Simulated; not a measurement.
Gaps and masses across 9 crystals of space group F-43m

All by PBE with spin-orbit coupling, rigid bands; geometry: cell and atoms relaxed with PBEsol.

```json
[
 {"Crystal": "GaAs", "volume per atom (Å³)": "22.6", "band gap": "0.39 eV", "electron conductivity mass": "0.035 mₑ", "hole conductivity mass": "0.41 mₑ", "E_g(mₑ/m* − 1)": "10.7 eV"},
 {"Crystal": "CdTe", "volume per atom (Å³)": "34.2", "band gap": "0.49 eV", "electron conductivity mass": "0.064 mₑ", "hole conductivity mass": "0.55 mₑ", "E_g(mₑ/m* − 1)": "7.2 eV"},
 {"Crystal": "InP", "volume per atom (Å³)": "25.4", "band gap": "0.64 eV", "electron conductivity mass": "0.064 mₑ", "hole conductivity mass": "0.57 mₑ", "E_g(mₑ/m* − 1)": "9.3 eV"},
 {"Crystal": "BAs", "volume per atom (Å³)": "13.5", "band gap": "1.12 eV", "electron conductivity mass": "0.31 mₑ", "hole conductivity mass": "0.35 mₑ", "E_g(mₑ/m* − 1)": "-"},
 {"Crystal": "BP", "volume per atom (Å³)": "11.5", "band gap": "1.21 eV", "electron conductivity mass": "0.33 mₑ", "hole conductivity mass": "0.43 mₑ", "E_g(mₑ/m* − 1)": "-"},
 {"Crystal": "SiC", "volume per atom (Å³)": "10.3", "band gap": "1.36 eV", "electron conductivity mass": "0.30 mₑ", "hole conductivity mass": "0.71 mₑ", "E_g(mₑ/m* − 1)": "-"},
 {"Crystal": "GaP", "volume per atom (Å³)": "20.1", "band gap": "1.55 eV", "electron conductivity mass": "0.35 mₑ", "hole conductivity mass": "0.49 mₑ", "E_g(mₑ/m* − 1)": "-"},
 {"Crystal": "AlP", "volume per atom (Å³)": "20.5", "band gap": "1.57 eV", "electron conductivity mass": "0.34 mₑ", "hole conductivity mass": "0.70 mₑ", "E_g(mₑ/m* − 1)": "-"},
 {"Crystal": "ZnS", "volume per atom (Å³)": "19.2", "band gap": "2.21 eV", "electron conductivity mass": "0.189 mₑ", "hole conductivity mass": "0.86 mₑ", "E_g(mₑ/m* − 1)": "9.5 eV"}
]
```

The last column is given only where the electrons sit in one nearly round valley (density-of-states mass close to the conductivity mass).

Problem. Does the electron mass follow the gap, and the gap the size of the cell?

Solution. The mass follows the gap loosely (rank correlation 0.67), and the gap follows the volume per atom weakly at most (-0.48). Rows with one valley and with several are mixed here. Lightest electrons: GaAs (F-43m); heaviest: GaP (F-43m).

Problem. Two-band k·p theory gives mₑ/m* = 1 + E_P/E_g for a minimum at Γ. Does one E_P serve the rows of the last column?

Solution. The column has a median of 9.4 eV and runs from 7.2 to 10.7 eV. So one E_P describes the set fairly well. The rule holds for a direct gap between s-like and p-like states; remote bands and masses at 300 K (above the band-edge mass in narrow gaps) make the implied E_P low.

Masses are for dilute carriers at 300 K, harmonic means over directions unless an axis is named.
